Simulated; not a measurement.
Given:

```xyz
2
Lattice="0.0805 2.7980 2.6467 2.7980 0.0805 2.6467 2.8785 2.8785 0.0000" Properties=species:S:1:pos:R:3 pbc="T T T"
Ga     0.0000     0.0000     0.0207
P      1.4392     1.4392     1.3027
```

Level of theory: r2SCAN with spin-orbit coupling, rigid bands (plane waves, PAW). Condition of this run: uniaxial stress along [110] of -7 GPa (compression positive) (the target of the relaxation). How the cell was made: cell and atoms relaxed with PBEsol, then loaded as said.

Q: Predict the electron conductivity mass (n e² τ/σ) at 300 K, by direction if it differs.

A: 0.26 (x), 0.26 (y), 1.85 (z) mₑ, from the diagonal elements of σ at light doping. x and y aren't principal axes under this load: σ has a large positive xy element, so electrons are much lighter along [110] than along [1-10].

Q: Predict the hole conductivity mass (n e² τ/σ) at 300 K, by direction if it differs.

A: 0.45 (x), 0.45 (y), 0.33 (z) mₑ.

Q: And the band gap?

A: 1.11 eV at this level; semilocal functionals usually fall short of the measured gap.

Rigid bands, one relaxation time for all states, no polarons. Geometry: cell and atoms relaxed with PBEsol.
